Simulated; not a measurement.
Results of PBEsol+SOC (plane waves, PAW) for CsCl-type TlI (high-temperature phase).

Run with plane-wave cutoff 520 eV, 8×8×8 k mesh, Fermi–Dirac smearing 0.01 eV, PAW data made under PBE.

Cell (relaxed at this level):

```cif
data_ITl
_chemical_formula_sum 'Tl1 I1'
_space_group_name_H-M_alt 'P 1'
_space_group_IT_number 1
_cell_length_a 4.12366
_cell_length_b 4.12366
_cell_length_c 4.12366
_cell_angle_alpha 90.000
_cell_angle_beta 90.000
_cell_angle_gamma 90.000
loop_
_space_group_symop_operation_xyz
  'x, y, z'
loop_
_atom_site_label
_atom_site_type_symbol
_atom_site_fract_x
_atom_site_fract_y
_atom_site_fract_z
_atom_site_occupancy
Tl1 Tl 0.00000 0.00000 0.00000 1
I1 I 0.50000 0.50000 0.50000 1
```

Task: What does this level give for the bulk modulus, Γ–Γ gap, pressure derivative B′ of the bulk modulus and band gap?

Result: 
- bulk modulus: 23.5 GPa
- Γ–Γ gap: 5.92 eV
- pressure derivative B′ of the bulk modulus: 5.2
- band gap: 0.43 eV (indirect)

Note: the volume lies 5 % below that of the published cell.

Computing time: about 2.7 core-minutes (a rough figure).

The program is a first-principles code.
